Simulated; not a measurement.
CdF2: tensor shear ε_xy = +2.00 %

Consider CdF$_{2}$ in the fluorite structure (space group Fm-3m, No. 225; a = 5.4815 Å). Axes: x, y, z lie along the cube axes.

One thing is altered: a pure shear with ε_xy = ε_yx = 0.0200, atoms relaxed at fixed cell.

Computed with PBE (PAW; 420 eV plane waves; no spin-orbit coupling). k-mesh 10×10×10 (Γ-centred); smearing 0.05 eV (Fermi–Dirac).

```json
[
 {"quantity": "volume per atom", "base": "13.73 Å³", "changed": "13.72 Å³", "shift": "-0.01 Å³"},
 {"quantity": "space group", "base": "Fm-3m (No. 225)", "changed": "Immm (No. 71)", "shift": "–"},
 {"quantity": "shortest interatomic distance", "base": "4.485 bohr", "changed": "4.435 bohr", "shift": "-0.0507 bohr"},
 {"quantity": "energy relative to the base (free energy F)", "base": "0 meV/atom", "changed": "+1.1 meV/atom", "shift": "+1.1 meV/atom"},
 {"quantity": "pressure (mean of the normal stresses, compression positive)", "base": "0.0 kbar", "changed": "1.2 kbar", "shift": "+1.2 kbar"},
 {"quantity": "band gap", "base": "2.92 eV", "changed": "2.93 eV", "shift": "+0.01 eV"},
 {"quantity": "gap character", "base": "–", "changed": "indirect, W → Γ", "shift": "–"},
 {"quantity": "electron mass", "base": "0.38 mₑ (at Γ)", "changed": "0.38 mₑ (at Γ)", "shift": "–"},
 {"quantity": "stress (xx, yy, zz, yz, xz, xy; compression positive)", "base": "–", "changed": "(0.13, 0.13, 0.11, 0.00, 0.00, -0.65) GPa", "shift": "–"}
]
```

The cells carry an imposed strain or load. Masses are band curvatures over ±0.01 Å⁻¹ around the edge. Whether these cells are dynamically stable was not tested. k-point labels follow each cell's own Brillouin zone.
